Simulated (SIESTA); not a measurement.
**Several settings converged on CuZn (P4mm, 2 atoms in the cell)**

```
CuZn
1.0
    2.94115     0.00000     0.00000
    0.00000     2.94115     0.00000
    0.00000     0.00000     2.94115
Zn Cu
1 1
Direct
  0.50000   0.50000   0.51700
  0.00000   0.00000   0.00000
```

Base method: GGA PBE, numerical atomic orbitals DZP, PseudoDojo PBE standard norm-conserving potentials (rewritten from UPF to PSML) run with SIESTA.

Base settings: XC.functional = GGA; XC.authors = PBE; potentials = PseudoDojo PBE standard; PAO.BasisSize = DZP; PAO.EnergyShift = 0.005 Ry; MeshCutoff = 400 Ry; kgrid.MonkhorstPack = 5 5 5; OccupationFunction = MP; OccupationMPOrder = 0; ElectronicTemperature = 0.1 eV.

Core times come from one kind of shared machine, to one figure; runs under 30 s give none.

**The k-point mesh at a smearing width of 0.05 eV**

In this ladder: ElectronicTemperature = 0.05 eV.

The second cell is the first with its lattice scaled by 0.98.

Only quantities that move along the ladder and can be compared are tabulated.

```csv
kgrid.MonkhorstPack,free energy less the last step's (meV/atom),energy of the compressed cell less the first (meV/atom),pressure (GPa),largest difference of a force vector from the last step's (eV/Å),core time / last (rough)
4 4 4,-31.96,18.83,-0.57,0.014,–
5 5 5,-0.63,26.64,1.02,0.000,–
6 6 6,44.19,25.25,0.82,0.020,–
7 7 7,-9.97,21.93,0.11,0.003,–
8 8 8,-3.92,24.10,0.54,0.003,–
10 10 10,2.81,22.81,0.26,0.004,0.2
12 12 12,1.67,23.11,0.33,0.006,0.2
15 15 15,-0.61,22.54,0.22,0.003,0.4
22 22 22,0.00,22.41,0.19,0.000,1
```

Coarsest kgrid.MonkhorstPack that holds the energy of the compressed cell less the first within 2 meV/atom of the last step, with all finer ones: 7 7 7; the step before is off by 2.8 meV/atom.

Coarsest kgrid.MonkhorstPack that holds the free energy within 5 meV/atom of the last step, with all finer ones: 8 8 8; the step before is off by 10.0 meV/atom.

Coarsest kgrid.MonkhorstPack that holds the pressure within 0.2 GPa of the last step, with all finer ones: 10 10 10, at about 0.2 of the last step's time; the step before is off by 0.34 GPa.

The energy difference between the two cells stays within 1 meV/atom of the last step's from 10 10 10 on, the total only from 15 15 15 on: much of the error is common to both cells and cancels.

**The width of Gaussian smearing**

In this ladder: kgrid.MonkhorstPack = 8 8 8.

Narrow widths need finer meshes than wide ones, so the last steps can hold mesh noise.

Only quantities that move along the ladder and can be compared are tabulated; pressure and forces are left out, as mesh noise rules them at narrow widths.

```csv
ElectronicTemperature,free energy less the last step's (meV/atom)
1 eV,-57.74
0.5 eV,-15.57
0.3 eV,-5.96
0.2 eV,-2.39
0.1 eV,0.00
```

State of the free energy at the end of the ladder: still drifting one way, by 6.0 meV/atom over the last two steps, so the last step is no safe reference.

On the base run: the starting cell has typed, rounded lattice constants, without a prior relaxation at this level. Its lattice was rescaled by up to half a per cent. One atom was moved a little off its site on purpose. Spin polarisation is off. Values carry the incompleteness of an atom-centred basis. Without a gap this mesh is coarse (it stands for a supercell whose shortest vector is 15 Å).

Left out of this page: 1 run of the series outside the window shown, repeating another row's setting, or not comparable.
